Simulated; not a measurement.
Start of a relaxation of (Si)3/(ZnS)11 zinc blende (110) superlattice on Si:

```yaml
crystal:
  lattice:
    - [3.86904, 0.00000, 0.00000]
    - [0.00000, 5.46735, 0.00000]
    - [0.00000, 0.00000, 26.95103]
  atoms:
    - { symbol: Si, position: [0.00000, 0.00000, 0.00000] }
    - { symbol: Si, position: [0.50000, 0.25000, 0.00000] }
    - { symbol: Si, position: [0.50000, 0.50000, 0.07178] }
    - { symbol: Si, position: [0.00000, 0.75000, 0.07178] }
    - { symbol: Si, position: [0.00000, 0.00000, 0.14356] }
    - { symbol: Si, position: [0.50000, 0.25000, 0.14356] }
    - { symbol: Zn, position: [0.50000, 0.50000, 0.21511] }
    - { symbol: S, position: [0.00000, 0.75000, 0.21511] }
    - { symbol: Zn, position: [0.00000, 0.00000, 0.28645] }
    - { symbol: S, position: [0.50000, 0.25000, 0.28645] }
    - { symbol: Zn, position: [0.50000, 0.50000, 0.35778] }
    - { symbol: S, position: [0.00000, 0.75000, 0.35778] }
    - { symbol: Zn, position: [0.00000, 0.00000, 0.42911] }
    - { symbol: S, position: [0.50000, 0.25000, 0.42911] }
    - { symbol: Zn, position: [0.50000, 0.50000, 0.50045] }
    - { symbol: S, position: [0.00000, 0.75000, 0.50045] }
    - { symbol: Zn, position: [0.00000, 0.00000, 0.57178] }
    - { symbol: S, position: [0.50000, 0.25000, 0.57178] }
    - { symbol: Zn, position: [0.50000, 0.50000, 0.64311] }
    - { symbol: S, position: [0.00000, 0.75000, 0.64311] }
    - { symbol: Zn, position: [0.00000, 0.00000, 0.71445] }
    - { symbol: S, position: [0.50000, 0.25000, 0.71445] }
    - { symbol: Zn, position: [0.50000, 0.50000, 0.78578] }
    - { symbol: S, position: [0.00000, 0.75000, 0.78578] }
    - { symbol: Zn, position: [0.00000, 0.00000, 0.85711] }
    - { symbol: S, position: [0.50000, 0.25000, 0.85711] }
    - { symbol: Zn, position: [0.50000, 0.50000, 0.92844] }
    - { symbol: S, position: [0.00000, 0.75000, 0.92844] }
```

Method: PBE (plane waves to 420 eV, PAW). Scalar-relativistic, without spin–orbit coupling. Its k-point mesh 6×5×1, Fermi–Dirac width 0.01 eV.

Held fixed: cell quantities a, b, angles; free forces relaxed under 0.02 eV/Å.

Problem. What does it relax into, and how much energy is released?

Solution. The energy falls by 0.355 eV, and the end has space group Pmm2, which the start had and the run cannot lower.

```yaml
crystal:
  lattice:
    - [3.86904, 0.00000, 0.00000]
    - [0.00000, 5.46735, 0.00000]
    - [0.00000, 0.00000, 26.96551]
  atoms:
    - { symbol: Si, position: [0.00000, 0.96347, 0.00179] }
    - { symbol: Si, position: [0.50000, 0.20937, 0.99869] }
    - { symbol: Si, position: [0.50000, 0.44163, 0.07178] }
    - { symbol: Si, position: [0.00000, 0.69180, 0.07178] }
    - { symbol: Si, position: [0.00000, 0.96347, 0.14177] }
    - { symbol: Si, position: [0.50000, 0.20937, 0.14486] }
    - { symbol: Zn, position: [0.50000, 0.48434, 0.21249] }
    - { symbol: S, position: [0.00000, 0.75553, 0.21452] }
    - { symbol: Zn, position: [0.00000, 0.01970, 0.28648] }
    - { symbol: S, position: [0.50000, 0.26521, 0.28847] }
    - { symbol: Zn, position: [0.50000, 0.51688, 0.35901] }
    - { symbol: S, position: [0.00000, 0.76520, 0.35755] }
    - { symbol: Zn, position: [0.00000, 0.01626, 0.42907] }
    - { symbol: S, position: [0.50000, 0.26480, 0.42984] }
    - { symbol: Zn, position: [0.50000, 0.51660, 0.50080] }
    - { symbol: S, position: [0.00000, 0.76534, 0.50046] }
    - { symbol: Zn, position: [0.00000, 0.01626, 0.57178] }
    - { symbol: S, position: [0.50000, 0.26491, 0.57178] }
    - { symbol: Zn, position: [0.50000, 0.51660, 0.64276] }
    - { symbol: S, position: [0.00000, 0.76534, 0.64310] }
    - { symbol: Zn, position: [0.00000, 0.01626, 0.71449] }
    - { symbol: S, position: [0.50000, 0.26480, 0.71372] }
    - { symbol: Zn, position: [0.50000, 0.51688, 0.78455] }
    - { symbol: S, position: [0.00000, 0.76520, 0.78601] }
    - { symbol: Zn, position: [0.00000, 0.01970, 0.85708] }
    - { symbol: S, position: [0.50000, 0.26521, 0.85509] }
    - { symbol: Zn, position: [0.50000, 0.48434, 0.93107] }
    - { symbol: S, position: [0.00000, 0.75553, 0.92903] }
```
